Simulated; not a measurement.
## One structure in several materials: (10-10) film, 9 layers, bare

Computed with PBE (plane waves to 420 eV, PAW).

Model cells with vacuum, each cut from its own PBE crystal and relaxed in the symmetry of the start; in-plane lattice held, smallest surface cell. Spin was allowed only where a name says so.

Scalar-relativistic, no spin-orbit coupling.

```json
[
 {"material": "GaN (wurtzite)", "gap (eV)": "1.55"},
 {"material": "SiC (wurtzite, 2H)", "gap (eV)": "…"},
 {"material": "AlN (wurtzite)", "gap (eV)": "…"},
 {"material": "BN (wurtzite, the less common polytype)", "gap (eV)": "3.81"}
]
```

Question: What belongs in the gaps?

Answer: 
- SiC (wurtzite, 2H), gap (eV): 1.57
- AlN (wurtzite), gap (eV): 2.76
